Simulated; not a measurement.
## W: energy against volume

W (bcc, Im-3m, 15.410 Å³/atom at rest, cube axes along x, y and z) under an equal strain ε along all three axes. LDA in a plane-wave DFT program (PAW, default set), 420 eV, 29×29×29 Γ-centred mesh, Fermi-Dirac smearing 0.10 eV; ions are relaxed within the symmetry of each cell.

Here V stands for volume and E for E less E0.

```
volume (Å³/atom)  E less E0 (meV/atom)  pressure (GPa)
----------------  --------------------  --------------
14.064                               ?               ?
14.504                           61.72           23.05
14.727                           34.12           16.71
14.952                           14.88           10.77
15.180                            3.63            5.20
15.410                            0.00            0.00
15.642                            3.63           -4.86
15.877                           14.18           -9.40
16.114                           31.32          -13.64
16.353                           54.75          -17.59
```

**Question.** Fit E against V with the third-order Birch-Murnaghan form, a cubic in V^(-2/3), and predict the withheld value at V = 14.064.

**Answer.** With u = V^(-2/3) - 0.162, the rows have u = 0.006141, 0.004440, 0.002766, 0.001112, -0.000515, -0.002116, -0.003698, -0.005254, -0.006785. Least squares gives E = 0.344 + 1399.34·u + 1393975·u² + 909522·u³. Residuals (row less fit): 0.003, 0.003, -0.019, 0.005, 0.007, 0.014, -0.006, -0.020, 0.011; standard error 0.016 (degrees of freedom: 5). Its minimum lies at u = -0.000502, so V0 = (0.161498)^(-3/2) = 15.41. There d²E/du² = 2785000 and d³E/du³ = 5457000, so B0 = (4/9) × 15.41^(-7/3) × 2785000 × 0.160218 = 336 GPa (the last factor turns the table's units into GPa). At the withheld row, u = 0.009630, so E = 0.344 + 1399.34 × 0.009630 + 1393975 × 0.009630² + 909522 × 0.009630³ = 143.905 meV/atom. The calculation gives 143.60 meV/atom, 0.305 meV/atom below the prediction (0.2 % of the range of E in the table). The row lies outside the fitted rows, so this is an extrapolation. From the scatter of the fitted rows alone, a prediction at this place has a standard error of 0.075 meV/atom, so the miss is 4.1 times that.

In a metal these values are sensitive to mesh and smearing; energies are taken to zero smearing, stresses follow the free energy. Other structures, which can take over under pressure, weren't tried. Rows are the converged runs of the series near zero and its far end; series whose fitted rows scatter by over a few per cent of the range, as at a crossing or softening among them, aren't shown in this form.
